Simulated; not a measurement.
ZnS under load (space group I-4m2), PBE with spin-orbit coupling, rigid bands. Condition of this run: biaxial stress in (001) of -2 GPa (compression positive) (the target of the relaxation). Band gap 2.03 eV, N_c = 1.92e18 cm⁻³ and N_v = 1.31e19 cm⁻³ at 300 K, conductivity masses along y (a = (0.00, 2.74, 2.60) Å; b = (2.74, 0.00, 2.60) Å; c = (2.74, 2.74, 0.00) Å) of 0.185 mₑ (electrons) and 0.782 mₑ (holes). Take k_BT = 0.02585 eV.

Problem. A film of it is 8 nm thick, with its normal along the direction named. Estimate the confinement energies in an infinite well.

Solution. ħ²π²/(2m t²) = 0.376 eV·nm²/(m/mₑ × t²) gives 31.8 meV for electrons and 7.51 meV for holes, so the gap would widen to about 2.07 eV. Finite barriers and nonparabolic bands lower this, and with several valleys or bands the heaviest mass along the normal sets the lowest level, not this average.

Problem. What built-in voltage has an abrupt junction with N_A = 1e16 and N_D = 1e17 cm⁻³, all dopants ionised?

Solution. V_bi = E_g/e − (k_BT/e) ln(N_c N_v/(N_A N_D)) = 2.03 − 0.02585 × 10.13 = 1.77 V, for the computed gap.

Problem. What thermal injection velocity √(2k_BT/πm) limits a ballistic channel along the direction named?

Solution. 1.25e7 cm/s for electrons and 6.08e6 cm/s for holes, a ratio of √(m_h/m_e) = 2.06, for dilute carriers.

Rigid bands with the computed gap; masses take one relaxation time for all states. Geometry: cell and atoms relaxed with PBEsol.
